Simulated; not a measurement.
# Element substitutions in TiB2

Take TiB2 (space group P6/mmm, No. 191) as the base.

```
TiB2
1.0
    3.01738     0.00000     0.00000
   -1.50869     2.61313     0.00000
    0.00000     0.00000     3.18507
Ti B
1 2
Direct
  0.00000   0.00000   0.00000
  0.33333   0.66667   0.50000
  0.66667   0.33333   0.50000
```

Each row replaces one element on all its sites; cell and atoms are relaxed.

Levels (PAW): PBEsol (420 eV, spin-orbit coupling left out); r2SCAN (500 eV, no SOC).

Pressures by level, all at the geometries relaxed with PBEsol:

```tsv
case	PBEsol	r2SCAN
base	0.0 GPa	4.1 GPa
Ti → Ca	0.0 GPa	3.2 GPa
B → C	0.0 GPa	4.9 GPa
```

Single points use the geometry relaxed with PBEsol. Their cutoffs differ, which shifts pressures a little. TiB2 is a metal, and its k-mesh (13 × 13 × 10) was chosen for an insulator and is somewhat coarse for it. No phonon test of stability was made. As relaxed here, TiC2 is a hypothetical phase, not in the database extracts checked. For CaB2 in this form, whether it has been made was not checked. All final runs are without spin polarisation. TiC2 kept the space group P6/mmm and the parent's atomic sites on relaxing, but its cell changed shape markedly: a shrank and c grew.
